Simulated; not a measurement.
Starting structure for the (111) surface of spinel ZnGa2O4 in its 1x1 cell (cut with top plane Zn, bottom plane Zn), relaxed from an ideal cut (the real face may reconstruct), outermost plane spacing 0.67 Å in the ideal cut (one of several cuts of this face), with 0.5 Zn, 2 O a cell over the bulk's ratio.

```
CELL_PARAMETERS angstrom
      5.97378     0.00000     0.00000
     -2.98689     5.17345     0.00000
      0.00000     0.00000    29.50000
ATOMIC_POSITIONS crystal
  Zn 0.33333 0.66667 0.27266
  O  0.51545 0.48455 0.29524
  O  0.51545 0.03090 0.29524
  O  0.96910 0.48455 0.29524
  O  0.00000 0.00000 0.29907
  Ga 0.83333 0.16667 0.33466
  Ga 0.83333 0.66667 0.33466
  Ga 0.33333 0.16667 0.33466
  O  0.66667 0.33333 0.37025
  O  0.69757 0.84878 0.37408
  O  0.15122 0.30243 0.37408
  O  0.15122 0.84878 0.37408
  Zn 0.33333 0.66667 0.39666
  Ga 0.00000 0.00000 0.41733
  Zn 0.66667 0.33333 0.43800
  O  0.84878 0.15122 0.46058
  O  0.84878 0.69757 0.46058
  O  0.30243 0.15122 0.46058
  O  0.33333 0.66667 0.46441
  Ga 0.16667 0.83333 0.50000
  Ga 0.16667 0.33333 0.50000
  Ga 0.66667 0.83333 0.50000
  O  0.00000 0.00000 0.53559
  O  0.03090 0.51545 0.53942
  O  0.48455 0.96910 0.53942
  O  0.48455 0.51545 0.53942
  Zn 0.66667 0.33333 0.56200
  Ga 0.33333 0.66667 0.58267
  Zn 0.00000 0.00000 0.60334
  O  0.18212 0.81788 0.62592
  O  0.18212 0.36424 0.62592
  O  0.63576 0.81788 0.62592
  O  0.66667 0.33333 0.62975
  Ga 0.50000 0.50000 0.66534
  Ga 0.50000 0.00000 0.66534
  Ga 0.00000 0.50000 0.66534
  O  0.33333 0.66667 0.70093
  O  0.36424 0.18212 0.70476
  O  0.81788 0.63576 0.70476
  O  0.81788 0.18212 0.70476
  Zn 0.00000 0.00000 0.72734
```

All values below come from PBE (plane waves to 420 eV, PAW).

Slab: 41 atoms, Ga11O24Zn6, 13.4 Å thick at the start; k 5x5x1, smearing 0.025 eV, dipole-corrected; all atoms relaxed; symmetry of the start imposed; spin-polarised from one start with parallel moments (other orders not tried), no spin-orbit, no U.

### Question
Which atoms move most when this structure relaxes, how far, and what energy is gained?

### Answer
the energy falls by 1.16 eV. The run ends with a moment of 3.0 μB a cell on this mesh. Moves over a fifth of the largest (Å, atoms counted from 1):

```json
[
 {"atom": "Zn1", "Δx": "0.00", "Δy": "0.00", "Δz": "0.40"},
 {"atom": "Zn41", "Δx": "0.00", "Δy": "0.00", "Δz": "-0.40"},
 {"atom": "O5", "Δx": "0.00", "Δy": "0.00", "Δz": "0.09"},
 {"atom": "O37", "Δx": "0.00", "Δy": "0.00", "Δz": "-0.09"},
 {"atom": "O2", "Δx": "-0.05", "Δy": "0.03", "Δz": "0.06"},
 {"atom": "O3", "Δx": "0.00", "Δy": "-0.05", "Δz": "0.06"},
 {"atom": "O4", "Δx": "0.05", "Δy": "0.03", "Δz": "0.06"},
 {"atom": "O38", "Δx": "-0.05", "Δy": "-0.03", "Δz": "-0.06"},
 {"atom": "O39", "Δx": "0.00", "Δy": "0.05", "Δz": "-0.06"},
 {"atom": "O40", "Δx": "0.05", "Δy": "-0.03", "Δz": "-0.06"}
]
```

Path of the relaxation:

| step | E − E_final (eV) | largest force component (eV/Å) |
|---|---|---|
| 1 | 1.163 | 1.803 |
| 2 | 0.458 | 0.999 |
| 3 | 0.043 | 0.441 |
| 4 | 0.003 | 0.159 |
| 5 | 0.000 | 0.015 |
| 6 | 0.000 | 0.015 |
